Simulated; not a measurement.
## Variants of one calculation on KHgAs (P6_3/mmc, 6 atoms in the cell)

```xyz
6
Lattice="4.5060 0.0000 0.0000 -2.2530 3.9023 0.0000 0.0000 0.0000 9.9760" Properties=species:S:1:pos:R:3 pbc="T T T"
As     0.0000     2.6015     2.4940
As     2.2530     1.3008     7.4820
Hg     0.0000     2.6015     7.4820
Hg     2.2530     1.3008     2.4940
K      0.0000     0.0000     0.0000
K      0.0000     0.0000     4.9880
```

Base run A: r2SCAN, default PAW files made with PBE, self-consistent single point.

Its settings: basis.ecutwfc = 36.7 Ry; kpoints.mp_grid.grid = 6 6 3; hamiltonian.xc = r2scan; hamiltonian.pseudopotentials = {kind: paw} (the program's default PAW files); scf.occupations.method = fermi_dirac; scf.occupations.width = 0.0073 Ry.

The starting cell comes from a database of published, mostly measured structures (it also holds non-ambient and calculated ones), without a prior relaxation at this level. Spin-orbit coupling is off. The program's pressure includes its estimate of the finite-basis (Pulay) stress. The cutoff lies below the one recommended for these files. A gap is left out here, as mesh or smearing make it unsure.

ΔF is the free energy per atom less that of run A. 

Run A gave: pressure (GPa) 1.15; k-points 14; valence electrons 88.

Runs:
- B: scf.occupations.width: 0.0073 Ry → 0.0588 Ry
- C: kpoints.mp_grid.grid: 6 6 3 → 9 9 4
- D: 2 x 2 x 1 supercell at the zone centre alone; kpoints.mp_grid.grid: 6 6 3 → 1 1 1
- E: kpoints.mp_grid.grid: 6 6 3 → 5 5 2
- F: scf.mixing.preconditioner: default (the program chose LDOS) → kerker; scf.mixing.q_tf: default → 1.5
- G: scf.mixing.algorithm: default (the program chose MSR1) → broyden; scf.mixing.beta: default → 0.5
- H: scf.self_checks: default → high

**Question.** What does run C change against A?

**Answer.** The free energy falls by 3.3 meV/atom and the pressure hardly changes (1.15 to 1.07 GPa).

**Question.** What does run B change against A?

**Answer.** The free energy goes down by 242 meV/atom and the pressure goes from 1.15 to 2.90 GPa.

```
run  ΔF (meV/atom)  pressure (GPa)  k-points  valence electrons
---  -------------  --------------  --------  -----------------
A             0.00            1.15        14                 88
B           -242.2            2.90        14                 88
C             -3.3            1.07        36                 88
D            369.3            4.35         1                352
E              5.7            1.24        10                 88
F             0.00            1.15        14                 88
G             0.00            1.15        14                 88
H             0.00            1.15        14                 88
```

Keys are those of the program.
